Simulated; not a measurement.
Worked calculations on one periodic cell of amorphous Ti₁₆O₃₂: Ti16O32, 48 atoms, volume 554.3 Å³, made by a melt-quench on the CHGNet potential and relaxed with DFT. O atoms were pushed apart under 1.9 Å during the dynamics, to hinder bonds among them. It is a model cell: composition and starting density were chosen by hand, and all elements were melted together. Level of theory: PBE, scalar-relativistic without spin-orbit coupling (plane waves to 420 eV, PAW). Sampling: a 2×2×2 Γ-centred mesh; Fermi-Dirac width 0.02 eV; no spin polarisation. Its volume was held where the quench left it, its shape was held as a cube, and it stands at a mean pressure of 2.6 GPa with stress components up to 5.2 GPa; the relaxation ran on the zone centre alone. Its density went from a set 3.83 to 3.83 g/cm³. The cell is small and was quenched far faster than a real film, so it is one sample of the glass.

### Question
Count formal charges (Ti +4, O -2). What does the count lead one to expect at the Fermi level, and what does the calculation give?

### Answer
16 × (+4) + 32 × (-2) = 0. The charges balance, so the anion-derived valence states can be full and a gap can open. On this mesh the highest filled and lowest empty level lie 2.36 eV apart, the PBE gap of this cell.

Four energies for an added electron at PBE on the zone centre alone (charged cells in a uniform background, spin-polarised): neutral at the neutral geometry -58211.142 eV; charged at the neutral geometry -58201.132 eV; charged and relaxed -58201.254 eV; neutral at the charged geometry -58210.962 eV.

### Question
Find the two relaxation energies and their sum, the reorganisation energy.

### Answer
On charging: -58201.132 − (-58201.254) = 0.122 eV. On discharging: -58210.962 − (-58211.142) = 0.180 eV. The sum is 0.302 eV. The carrier's level spreads over 6 of the 48 atoms' worth, so it counts as partly localised, most on one Ti atom with neighbours O 1.96 Å, O 1.98 Å, O 1.99 Å, O 2.01 Å, O 2.06 Å, O 2.07 Å, O 2.40 Å (neutral geometry). The values are uncorrected: the image energy of a point charge in this cell, 2.84 × 14.40 / (2 × 8.2) = 2.5 eV before screening, is screened by electrons alone at the fixed geometry and by ions too after relaxing, and the carrier can be spread before it relaxes, so the relaxation energy on charging can be off by up to that value times 1/ε∞, some tenths of an eV. The one on discharging compares two neutral cells, so images touch it only through the relaxed geometry. PBE's self-interaction favours spread-out carriers, so a hybrid can localise more.

Four energies for a hole at PBE on the zone centre alone (charged cells in a uniform background, spin-polarised): neutral at the neutral geometry -58211.142 eV; charged at the neutral geometry -58218.481 eV; charged and relaxed -58218.772 eV; neutral at the charged geometry -58210.673 eV.

### Question
Find the two relaxation energies and their sum, the reorganisation energy.

### Answer
On charging: -58218.481 − (-58218.772) = 0.291 eV. On discharging: -58210.673 − (-58211.142) = 0.469 eV. The sum is 0.760 eV. The carrier's level spreads over 5 of the 48 atoms' worth, so it counts as localised, most on one O atom with neighbours Ti 1.74 Å, Ti 1.81 Å (neutral geometry). The values are uncorrected: the image energy of a point charge in this cell, 2.84 × 14.40 / (2 × 8.2) = 2.5 eV before screening, is screened by electrons alone at the fixed geometry and by ions too after relaxing, and the carrier can be spread before it relaxes, so the relaxation energy on charging can be off by up to that value times 1/ε∞, some tenths of an eV. The one on discharging compares two neutral cells, so images touch it only through the relaxed geometry. PBE's self-interaction favours spread-out carriers, so a hybrid can localise more.
